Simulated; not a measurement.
A computed series for LiF: response to strain

The reference is LiF in the rock salt structure (space group Fm-3m, No. 225).

```
CELL_PARAMETERS angstrom
      0.00000     2.00393     2.00393
      2.00393     0.00000     2.00393
      2.00393     2.00393     0.00000
ATOMIC_POSITIONS crystal
  Li 0.00000 0.00000 0.00000
  F  0.50000 0.50000 0.50000
```

Cartesian axes are those of the cell as printed.

Strains are applied to the cell and any free atomic positions relax; under biaxial strain the out-of-plane vector relaxes too.

The values are results of PBEsol (PAW, scalar-relativistic without spin-orbit coupling), not measurements.

Candidates:
(a) biaxial strain +2.50 %, plane normal [111], relaxed out of plane
(b) biaxial strain +0.42 %, plane normal [111], relaxed out of plane
(c) biaxial strain −1.67 %, plane normal [111], relaxed out of plane
(d) biaxial strain +2.08 %, plane normal [111], relaxed out of plane

Notes on the quantities. energy relative to the base: free energy F.

**Question.** Order them by energy relative to the base, highest first.

**Answer.** (a) biaxial strain +2.50 %, plane normal [111], relaxed out of plane (+5.1 meV/atom), (d) biaxial strain +2.08 %, plane normal [111], relaxed out of plane (+3.6 meV/atom), (c) biaxial strain −1.67 %, plane normal [111], relaxed out of plane (+2.5 meV/atom), (b) biaxial strain +0.42 %, plane normal [111], relaxed out of plane (+0.1 meV/atom)

Stability against distortions was not tested.
